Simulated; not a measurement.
Reference: SrO (Fm-3m), r2SCAN, rigid bands (plane waves, PAW, scalar-relativistic); axes and stresses refer to this cell.

```
CELL_PARAMETERS angstrom
      0.00000     2.56121     2.56121
      2.56121     0.00000     2.56121
      2.56121     2.56121     0.00000
ATOMIC_POSITIONS crystal
  Sr 0.00000 0.00000 0.00000
  O  0.50000 0.50000 0.50000
```

The electron conductivity mass is 0.51 mₑ, the band gap is 3.79 eV and the hole conductivity mass is 1.39 mₑ.

| Change | electron conductivity mass | band gap | hole conductivity mass |
|---|---|---|---|
| biaxial stress in (001) of 5.4 GPa (compression positive) | 0.51 mₑ | 3.69 eV | 1.19 mₑ |
| biaxial stress in (111) of 3.6 GPa (compression positive) | 0.51 mₑ | 3.75 eV | (withheld) |
| hydrostatic pressure of -1.8 GPa (compression positive) | 0.52 mₑ | 3.80 eV | 1.42 mₑ |
| hydrostatic pressure of 10.8 GPa (compression positive) | 0.49 mₑ | 3.70 eV | (withheld) |
| uniaxial stress along [001] of -1.8 GPa (compression positive) | 0.52 mₑ | 3.76 eV | 1.31 mₑ |
| uniaxial stress along [001] of 5.4 GPa (compression positive) | (withheld) | 3.60 eV | 1.07 mₑ |

**Question.** What belongs in the gaps?

**Answer.** 
- biaxial stress in (111) of 3.6 GPa (compression positive), hole conductivity mass: 1.50 mₑ
- hydrostatic pressure of 10.8 GPa (compression positive), hole conductivity mass: 1.24 mₑ
- uniaxial stress along [001] of 5.4 GPa (compression positive), electron conductivity mass: 0.51 mₑ

Masses are for dilute carriers at 300 K, harmonic means over directions unless an axis is named. Spin-orbit coupling is left out unless a row names it. Cells were relaxed with PBEsol, and r2SCAN was used for the bands only. Stresses and pressures are the targets of the relaxation, not r2SCAN's own stresses.  The structure type is held under load, also where the real crystal would transform.
